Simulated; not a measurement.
Lattice thermal conductivity (direction average) of NaI (rock salt, Fm-3m) from a three-phonon Boltzmann calculation with natural isotopes, PBEsol; third-order constants from a 54-atom supercell out to 6.8 Å, harmonic mesh 6×6×6, k mesh 6×6×6, scattering mesh 13×13×13. Spin-orbit coupling is not included. Unless called populations, κ holds the coherence term between modes besides the Boltzmann populations.

| T (K) | κ (W/m/K) |
|---|---|
| 200 | 3.66 |
| 250 | 2.91 |
| 300 | 2.42 |
| 400 | 1.83 |
| 500 | 1.47 |
| 600 | ? |

Q: Fit a power law y = A x^b to κ (y) against T (x) over the rows shown, predict the withheld row, and say how far to trust it.

A: With u = ln x and v = ln y, the means are 5.746 and 0.8478, Σ(u−ū)(v−v̄) = -0.5288 and Σ(u−ū)² = 0.5325, so the slope is -0.993 and the intercept 6.554. The largest residual of the fit is 0.019. At x = 600 it predicts 1.22; the computed value is 1.24, so the extrapolation misses by -0.02 (-1.4 %). The form of the fit is imposed, not derived, and one withheld row is a single test of it.

Computed at 300 K against measurement: lattice thermal conductivity 2.42 computed, 1.80 measured W/(m K) (+34 %; Cormac Toher, Corey Oses, Jose J. Plata et al., Physical Review Materials (2017), arXiv:1611.05714).  

Supercell, cutoff and meshes were set by a common rule and not converged for this crystal in particular.

Whether this phase is the stable one at each condition was not tested.

The PAW data sets were generated under PBE and serve the other functionals too.
